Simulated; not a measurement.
```yaml
crystal:
  lattice:
    - [-2.86605, 4.96625, 0.00071]
    - [-2.86605, -4.96625, 0.00071]
    - [2.86461, 0.00000, 5.80149]
  atoms:
    - { symbol: W, position: [0.00160, 0.49840, 0.00000] }
    - { symbol: W, position: [0.25172, 0.75023, 0.50207] }
    - { symbol: W, position: [0.49712, 0.50117, 0.00007] }
    - { symbol: W, position: [0.74882, 0.75118, 0.50000] }
    - { symbol: W, position: [0.99883, 0.00288, 0.99993] }
    - { symbol: W, position: [0.24887, 0.25113, 0.50000] }
    - { symbol: Mo, position: [0.50414, 0.99586, 0.00000] }
    - { symbol: W, position: [0.74977, 0.24828, 0.49793] }
    - { symbol: N, position: [0.96462, 0.29733, 0.25560] }
    - { symbol: N, position: [0.20267, 0.53538, 0.74440] }
    - { symbol: N, position: [0.45930, 0.29489, 0.25403] }
    - { symbol: N, position: [0.70906, 0.54227, 0.75145] }
    - { symbol: N, position: [0.95773, 0.79094, 0.24855] }
    - { symbol: N, position: [0.20511, 0.04070, 0.74597] }
    - { symbol: N, position: [0.45851, 0.79120, 0.25562] }
    - { symbol: N, position: [0.70880, 0.04149, 0.74438] }
```

The mixing enthalpy is taken against the end members in the WC type type (which need not be the stable form of MoN and WN), relaxed in the same cell and mesh.

Method: PBE (plane waves to 420 eV, PAW). No spin–orbit coupling; the runs are not spin-polarised; with elements this heavy it can move edges by tenths of an eV. Its k-point mesh 7×7×6, Fermi–Dirac width 0.05 eV.

Give the composition and order of this alloy cell, and its volume, bond lengths and mixing enthalpy.

A 16-atom cell of (Mo,W)N started in the WC type structure, site fractions Mo 0.125, W 0.875, short-range order -0.14 in the first shell of the mixed sites (0 is random, a negative value favours unlike neighbours), space group Fmm2 at the end, an ordered arrangement that its symmetry holds.
| Property | Value |
|---|---|
| volume per atom | 10.32 Å³ |
| N–W bonds | 2.197 Å on average, from 2.168 to 2.220 (42) |
| Mo–N bonds | 2.232 Å on average, from 2.219 to 2.256 (6) |
| mixing enthalpy per site of the mixed sublattice | -15 meV |
| departure of the mean lattice parameter from Vegard's line | under 0.15 %, inside the noise of the relaxations |
